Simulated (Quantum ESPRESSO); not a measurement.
Input and output of a self-consistent single point for ZnC2O6H4 (P1, 26 atoms in the cell) (Quantum ESPRESSO).

Level of theory: PBEsol, GBRV 1.5 ultrasoft (PBESOL) pseudopotentials (plane waves; Quantum ESPRESSO).

```yaml
crystal:
  lattice:
    - [5.89300, -2.69775, 0.00000]
    - [5.89300, 2.69775, 0.00000]
    - [-5.73870, 0.00000, 7.83520]
  atoms:
    - { symbol: Zn, position: [0.92285, 0.07516, 0.25213] }
    - { symbol: Zn, position: [0.08232, 0.92387, 0.75790] }
    - { symbol: C, position: [0.37605, 0.51746, 0.14638] }
    - { symbol: C, position: [0.46803, 0.63465, 0.35176] }
    - { symbol: C, position: [0.62080, 0.48570, 0.85321] }
    - { symbol: C, position: [0.51678, 0.38353, 0.64769] }
    - { symbol: O, position: [0.13862, 0.68085, 0.07054] }
    - { symbol: O, position: [0.29776, 0.87162, 0.42538] }
    - { symbol: O, position: [0.87039, 0.30077, 0.91884] }
    - { symbol: O, position: [0.69316, 0.13299, 0.57758] }
    - { symbol: O, position: [0.53555, 0.28586, 0.07316] }
    - { symbol: O, position: [0.73177, 0.44237, 0.41159] }
    - { symbol: O, position: [0.43467, 0.73510, 0.91724] }
    - { symbol: O, position: [0.29204, 0.53550, 0.58282] }
    - { symbol: O, position: [0.11581, 0.24363, 0.24918] }
    - { symbol: O, position: [0.75144, 0.90275, 0.26673] }
    - { symbol: O, position: [0.89058, 0.75626, 0.75696] }
    - { symbol: O, position: [0.22010, 0.11697, 0.73981] }
    - { symbol: H, position: [0.03472, 0.29105, 0.15303] }
    - { symbol: H, position: [0.70846, 0.97246, 0.35732] }
    - { symbol: H, position: [0.97181, 0.70655, 0.85401] }
    - { symbol: H, position: [0.30890, 0.01521, 0.64414] }
    - { symbol: H, position: [0.13371, 0.37541, 0.33429] }
    - { symbol: H, position: [0.62537, 0.85793, 0.15693] }
    - { symbol: H, position: [0.85759, 0.62755, 0.65945] }
    - { symbol: H, position: [0.40072, 0.12880, 0.84191] }
```

Reference input (self-consistent single point, DFT, PBEsol, plane waves, GBRV 1.5 ultrasoft (PBESOL) pseudopotentials): ecutwfc = 50 Ry; ecutrho = 250 Ry; occupations = smearing; smearing = gauss; degauss = 0.0036749 Ry; K_POINTS = automatic 4 4 2 0 0 0; conv_thr = 1e-10 Ry; mixing_beta = 0.4. This run's input differs from it in these lines:

```diff
@@ -19,3 +19,3 @@
 &ELECTRONS
-   conv_thr = 1.0d-10
+   conv_thr = 1.0d-5
    mixing_beta = 0.4
```

Log, with long lists cut:

```
     Self-consistent Calculation

     iteration #  1     ecut=    50.00 Ry     beta= 0.40

     total energy              =   -1363.87122162 Ry
     estimated scf accuracy    <       3.42510365 Ry

     iteration #  2     ecut=    50.00 Ry     beta= 0.40

     total energy              =   -1364.51141825 Ry
     estimated scf accuracy    <       0.26767876 Ry

     iteration #  3     ecut=    50.00 Ry     beta= 0.40

     total energy              =   -1364.52982130 Ry
     estimated scf accuracy    <       0.05475347 Ry

   [... 3 blocks of this kind left out ...]

     iteration #  7     ecut=    50.00 Ry     beta= 0.40

     total energy              =   -1364.53151030 Ry
     estimated scf accuracy    <       0.00001986 Ry

     iteration #  8     ecut=    50.00 Ry     beta= 0.40
     End of self-consistent calculation

     the Fermi energy is     4.6957 ev

!    total energy              =   -1364.53151270 Ry
     estimated scf accuracy    <       0.00000239 Ry
     smearing contrib. (-TS)   =      -0.00000000 Ry
     internal energy E=F+TS    =   -1364.53151270 Ry

     convergence has been achieved in   8 iterations

     Forces acting on atoms (cartesian axes, Ry/au):

     atom    1 type  1   force =    -0.00164303   -0.01275231   -0.02320232
     atom    2 type  1   force =    -0.00123320    0.04673903   -0.04258287
     atom    3 type  2   force =     0.00616449    0.11072656    0.10047832
     atom    4 type  2   force =     0.00134925   -0.14485432   -0.05469241
     atom    5 type  2   force =     0.00034205   -0.04376692   -0.05807025
   [... 17 lines left out ...]
   [... lines left out ...]

     Total force =     1.312879     Total SCF correction =     0.002429

          total   stress  (Ry/bohr**3)                   (kbar)     P=      105.41
   0.00031177   0.00013604  -0.00000231           45.86       20.01       -0.34
   0.00013604   0.00063623   0.00001387           20.01       93.59        2.04
  -0.00000231   0.00001387   0.00120166           -0.34        2.04      176.77

   JOB DONE.
```

The run converged in 8 iterations. Against the reference run the free energy hardly moves (within 1 meV/atom), the pressure goes from 10.66 to 10.54 GPa, the largest force moves little (13.845 to 13.843 eV/Å) and the gap on the mesh hardly changes (3.128 to 3.127 eV).

The starting cell comes from a database of published, mostly measured structures (it also holds non-ambient and calculated ones), without a prior relaxation at this level. Its atoms were displaced at random from the sites of space group no. 15. The pressure of about 11 GPa is that of these unrelaxed positions, with compressed O–H bonds, and does not by itself show how far the cell is from its equilibrium volume at this level. Forces in this geometry exceed 1 eV/Å.

Cost on one core of a shared machine: roughly 5 min.
